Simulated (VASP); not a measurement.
# ZrN: stress against strain

ZrN (rock salt, Fm-3m, 12.133 Å³/atom and stress up to 0.03 GPa in the relaxed cell, cube axes along x, y and z) under a strain ε along a cube axis (axis z), the other axes held. PBE in VASP (plane waves, PAW), 600 eV, 16×16×16 Γ-centred mesh, Methfessel-Paxton smearing 0.10 eV; ions are relaxed, or left where forces stay under 0.02 eV/Å, within the symmetry of each cell. Stress is positive for a compressed cell.

Here s stands for strain and y for stress zz.

| strain (%) | stress zz (GPa) |
|---|---|
| -1.50 | 8.51 |
| -1.00 | 5.51 |
| -0.50 | 2.66 |
| 0.00 | -0.03 |
| 0.50 | -2.57 |
| 1.00 | -4.99 |
| 1.50 | -7.28 |
| 3.00 | ? |

Fit y of the 7 rows that show it with a straight line. Means: s 0, y 0.259. About the means, the sum of products is -36.800 and the sum of squares of s is 7.0000; the slope is their ratio. Least squares gives y = 0.259 - 5.2571·s. Residuals (row less fit): 0.365, -0.006, -0.228, -0.289, -0.200, 0.008, 0.347; standard error 0.293 (degrees of freedom: 5). The slope gives the elastic constant C11 = about 530 GPa.

Task: Estimate the missing y (s = 3.00); what did the run itself give?

Result: y = 0.259 - 5.2571 × 3.0 = -15.512 GPa. The calculation gives -13.42 GPa, 2.092 GPa above the prediction (9.5 % of the range of y in the table). The row lies outside the fitted rows, so this is an extrapolation. From the scatter of the fitted rows alone, a prediction at this place has a standard error of 0.457 GPa, so the miss is 4.6 times that.

A polynomial of degree 2 through the 12 other runs of the series gives -13.21 there, so most of the miss is curvature that the fit leaves out. In a metal these values are sensitive to mesh and smearing; energies are taken to zero smearing, stresses follow the free energy. The runs aren't spin-polarised. For ZrN: the electron count is odd and the run is not spin-polarised, which forces a metal. Rows are the converged runs of the series near zero and its far end, less any whose ions stayed unrelaxed beside relaxed ones; series whose fitted rows scatter by over a few per cent of the range, as at a crossing or softening among them, aren't shown in this form. Most that stay on the fit to the last digits aren't either.
